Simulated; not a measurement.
# SrTe, response to strain

The reference is SrTe in the rock salt structure (space group Fm-3m, No. 225; a = 6.607 Å). Axes: x, y, z lie along the cube axes.

Strains are applied to the cell and any free atomic positions relax; under biaxial strain the out-of-plane vector relaxes too; under stress the whole cell relaxes.

The values are results of PBEsol, spin-orbit coupling left out, not measurements.

Candidates:
(a) biaxial strain +1.62 %, plane normal [001], relaxed out of plane
(b) biaxial strain +4.22 %, plane normal [111], relaxed out of plane
(c) uniaxial stress, 3 GPa compression along z
(d) tensor shear ε_yz = +0.46 %
(e) biaxial strain −3.23 %, plane normal [111], relaxed out of plane

Notes on the quantities. energy relative to the base: free energy F.

Order them by energy relative to the base, lowest first.

(d) tensor shear ε_yz = +0.46 % (+0.1 meV/atom), (a) biaxial strain +1.62 %, plane normal [001], relaxed out of plane (+5.2 meV/atom), (c) uniaxial stress, 3 GPa compression along z (+9.4 meV/atom), (e) biaxial strain −3.23 %, plane normal [111], relaxed out of plane (+14 meV/atom), (b) biaxial strain +4.22 %, plane normal [111], relaxed out of plane (+21 meV/atom)

Stability under load was not tested beyond the relaxation.
